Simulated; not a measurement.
```xyz
16
Lattice="0.0000 5.4892 5.4892 5.4913 -0.0021 5.4913 5.4892 5.4892 0.0000" Properties=species:S:1:pos:R:3 pbc="T T T"
Si     0.0108    -0.0108     0.0108
Si     2.7524     2.7369    -0.0342
Si     2.7312    -0.0503     2.7312
Si     5.5395     2.7580     2.7312
Si    -0.0342     2.7369     2.7524
Si     2.7524     5.5234     2.7524
Si     2.7312     2.7580     5.5395
Al     5.4775     5.5010     5.4775
Si     1.3779     1.4071     1.3779
Si     4.0821     4.1113     1.3779
P      4.1138     1.3754     4.1138
Si     6.8716     4.1068     4.1432
Si     1.3779     4.1113     4.0821
Si     4.1039     6.8746     4.1039
Si     4.1432     4.1068     6.8716
Si     6.8716     6.8352     6.8716
```

The mixing enthalpy is taken against the end members in the zinc blende type, relaxed in the same cell and mesh.

The numbers are results of PBE (plane waves to 420 eV, PAW), not measurements. Scalar-relativistic, without spin–orbit coupling; PBE gaps are too small against experiment. Its k-point mesh 4×4×4, Fermi–Dirac width 0.01 eV.

Problem. Give the composition and order of this alloy cell, and its volume, bond lengths, mixing enthalpy and gap.

Solution. A 16-atom cell of (Al,Si)(P,Si) started in the zinc blende structure, site fractions Al 0.125, Si 0.875, P 0.125, Si 0.875, short-range order -0.14 among the nearest mixed sites (0 is random, a negative value favours unlike neighbours), space group R3m at the end, an ordered arrangement that its symmetry holds.
The volume per atom is 20.69 Å³, the Si–Si bonds (within 1.22 times the sum of covalent radii) is 2.371 Å on average, from 2.341 to 2.406 (24) and the P–Si bonds (within 1.22 times the sum of covalent radii) is 2.416 Å on average, from 2.405 to 2.420 (4). The Al–Si bonds (within 1.22 times the sum of covalent radii) comes out as 2.380 Å on average, from 2.379 to 2.381 (4), the mixing enthalpy per site of the first mixed sublattice is 249 meV and the departure of the mean lattice parameter from Vegard's line is +0.3 %. The PBE gap over the mesh and listed points off it comes out as closed or nearly so.
